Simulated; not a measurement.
This concerns the formation energy of the neutral 4 V_S in SnS2 (CdI2 type, P-3m1). Reaction: 8 SnS2 (CdI2 type) → cell A + 4 S (Fddd).

Cell A: a supercell of 24 sites of SnS2 (CdI2 type, P-3m1) with four empty S sites amid 3 Sn; the closest two of these centres are 3.7 Å apart, the farthest 7.3 Å; spin state with PBE: run without spin, k-point mesh 5×5×3.
```
CELL_PARAMETERS angstrom
      7.33816     0.00000     0.00000
      0.00000     5.81242     0.00000
     -7.33816     0.00000    12.71006
ATOMIC_POSITIONS crystal
  Sn 0.97453 0.94293 0.99363
  S  0.17377 0.73061 0.16844
  Sn 0.48821 0.07359 0.99705
  S  0.91181 0.24114 0.10295
  S  0.61835 0.77708 0.15459
  Sn 0.97453 0.94293 0.24363
  S  0.17377 0.73061 0.41844
  Sn 0.48821 0.07359 0.24705
  S  0.91181 0.24114 0.35295
  S  0.61835 0.77708 0.40459
  Sn 0.97453 0.94293 0.49363
  S  0.17377 0.73061 0.66844
  Sn 0.48821 0.07359 0.49705
  S  0.91181 0.24114 0.60295
  S  0.61835 0.77708 0.65459
  Sn 0.97453 0.94293 0.74363
  S  0.17377 0.73061 0.91844
  Sn 0.48821 0.07359 0.74705
  S  0.91181 0.24114 0.85295
  S  0.61835 0.77708 0.90459
```

Reference: S (Fddd), 32 atoms in the cell, k-point mesh 4×4×4 on the run's own vectors. Conventional cell: a = 10.321 Å, b = 12.692 Å, c = 24.375 Å, α = 90.00°, β = 90.00°, γ = 90.00°.

Reference: SnS2 (CdI2 type, P-3m1), 24 atoms in the cell, the relaxed perfect crystal repeated, atoms not moved again, k-point mesh 5×5×3 on the run's own vectors.

All numbers come from an electronic-structure code, plane waves with PAW, the program's default PAW set, cutoff 420 eV, 500 eV for r2SCAN. The structures are at rest with PBE+D3(BJ), within the held lattices; other levels are single points on them. HSE06 runs on coarser k-point meshes, mended by the PBE difference between the two meshes. Neutral cells; Fermi-Dirac smearing of at most 0.05 eV in the solids, energies taken to zero width. The lattices are those relaxed with PBE+D3(BJ), so at other levels the solids can be strained, which adds to the spread. Larger cells are relaxed from a start prepared with the learned potential CHGNet, on a coarser mesh till forces fall under 0.03 eV/Å, which some starts already meet. A dispersion term (D3(BJ), or D4 for r2SCAN) was computed beside these levels and is taken off wherever the name lacks it. No zero-point or thermal terms. The structures are the rest points that the relaxations reached, not proven lowest. The runs are scalar-relativistic, without spin-orbit coupling. No correction for cell size. The cell is small for its defects, so this is an ordered compound on the host's lattice rather than an isolated defect. The value holds for the reservoirs listed; other chemical potentials shift it. Cell A has symmetry Pm within 0.02 Å and got no random move, so less symmetric positions, which may lie lower, weren't tried.

**Question.** What value does PBE give?

**Answer.** 3.26 eV, for 8 SnS2 (CdI2 type) → cell A + 4 S (Fddd).

**Question.** What do the other levels give, and how wide is the spread?

**Answer.** 
| Level | value (eV) | less PBE |
|---|---|---|
| PBE+D3(BJ) | 4.59 | 1.33 |
| r2SCAN | 4.82 | 1.56 |
| HSE06 | 4.23 | 0.97 |

The levels shown span 1.56 eV, from PBE (3.26) to r2SCAN (4.82).
